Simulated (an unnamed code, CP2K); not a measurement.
An unnamed-code input for a self-consistent single point of ScCd3 (P1, 8 atoms in the cell) (DFT, PBEsol, plane waves, PAW files made with PBE):

Unnamed-code input:
```yaml
# ScCd3
crystal:
  lattice:
    - [6.295076, 0.000000, 0.000000]
    - [-3.147538, 5.451696, 0.000000]
    - [0.000000, 0.000000, 4.802418]
  atoms:
    - { symbol: Sc, position: [0.325583, 0.654031, 0.261888] }
    - { symbol: Sc, position: [0.669480, 0.332164, 0.739421] }
    - { symbol: Cd, position: [0.844235, 0.684955, 0.240635] }
    - { symbol: Cd, position: [0.171234, 0.333310, 0.752015] }
    - { symbol: Cd, position: [0.165037, 0.834722, 0.769336] }
    - { symbol: Cd, position: [0.837102, 0.158186, 0.237407] }
    - { symbol: Cd, position: [0.314136, 0.162987, 0.244352] }
    - { symbol: Cd, position: [0.673192, 0.839645, 0.754947] }
kpoints:
  mp_grid: { grid: [4, 4, 5] }
hamiltonian:
  xc: pbesol
  pseudopotentials: { paw: { folder: ./paw }, kind: paw }
scf:
  occupations: { method: fermi_dirac, width: 0.136 }
output:
  forces: true
  eigenvalues: true
  stress: true
```

Question: Give the CP2K input for the same structure, mesh, smearing and functional.

Answer: This is the input that was run; spellings and numerical settings could be chosen otherwise.

```
&GLOBAL
  PROJECT sccd3
  RUN_TYPE ENERGY_FORCE
  PRINT_LEVEL MEDIUM
&END GLOBAL
&FORCE_EVAL
  METHOD Quickstep
  STRESS_TENSOR ANALYTICAL
  &DFT
    BASIS_SET_FILE_NAME BASIS_MOLOPT
    POTENTIAL_FILE_NAME GTH_POTENTIALS
    &QS
      METHOD GPW
      EPS_DEFAULT 1E-10
    &END QS
    &MGRID
      CUTOFF 600
      REL_CUTOFF 40
      NGRIDS 5
    &END MGRID
    &SCF
      SCF_GUESS ATOMIC
      EPS_SCF 1E-6
      MAX_SCF 100
      ADDED_MOS 16
      &DIAGONALIZATION
        ALGORITHM STANDARD
      &END DIAGONALIZATION
      &MIXING
        METHOD BROYDEN_MIXING
        ALPHA 0.2
        NBUFFER 12
        BETA 1.5
      &END MIXING
      &SMEAR ON
        METHOD FERMI_DIRAC
        ELECTRONIC_TEMPERATURE [K] 1578.21
      &END SMEAR
    &END SCF
    &KPOINTS
      SCHEME MONKHORST-PACK 4 4 5
      GAMMA_CENTERED T
    &END KPOINTS
    &XC
      &XC_FUNCTIONAL
        &PBE
          PARAMETRIZATION PBESOL
        &END PBE
      &END XC_FUNCTIONAL
    &END XC
    &PRINT
      &MO
        EIGENVALUES T
        OCCUPATION_NUMBERS T
        NDIGITS 8
        FILENAME mo
        &EACH
          QS_SCF 0
        &END EACH
        ADD_LAST NUMERIC
      &END MO
      &MULLIKEN ON
      &END MULLIKEN
    &END PRINT
  &END DFT
  &SUBSYS
    &CELL
      A 6.29507600 0.00000000 0.00000000
      B -3.14753800 5.45169600 0.00000000
      C 0.00000000 0.00000000 4.80241800
      PERIODIC XYZ
    &END CELL
    &COORD
      SCALED
      Sc       0.32558300     0.65403100     0.26188800
      Sc       0.66948000     0.33216400     0.73942100
      Cd       0.84423500     0.68495500     0.24063500
      Cd       0.17123400     0.33331000     0.75201500
      Cd       0.16503700     0.83472200     0.76933600
      Cd       0.83710200     0.15818600     0.23740700
      Cd       0.31413600     0.16298700     0.24435200
      Cd       0.67319200     0.83964500     0.75494700
    &END COORD
    &KIND Sc
      BASIS_SET DZVP-MOLOPT-SR-GTH-q11
      POTENTIAL GTH-PBE-q11
    &END KIND
    &KIND Cd
      BASIS_SET DZVP-MOLOPT-SR-GTH-q12
      POTENTIAL GTH-PBE-q12
    &END KIND
  &END SUBSYS
  &PRINT
    &FORCES ON
    &END FORCES
    &STRESS_TENSOR ON
    &END STRESS_TENSOR
  &END PRINT
&END FORCE_EVAL
```

Basis, cutoffs, solver keys and any potentials are the target program's own. This input uses DFT PBEsol, GPW, DZVP-MOLOPT-SR-GTH basis, GTH-PBE potentials (GTH_POTENTIALS).

The starting cell comes from a database of computed structures (which also holds hypothetical and non-ambient phases and stackings), without a prior relaxation at this level. Its lattice was rescaled by a random factor within 2.5 % of one. For this run, on top of that: atoms moved at random.
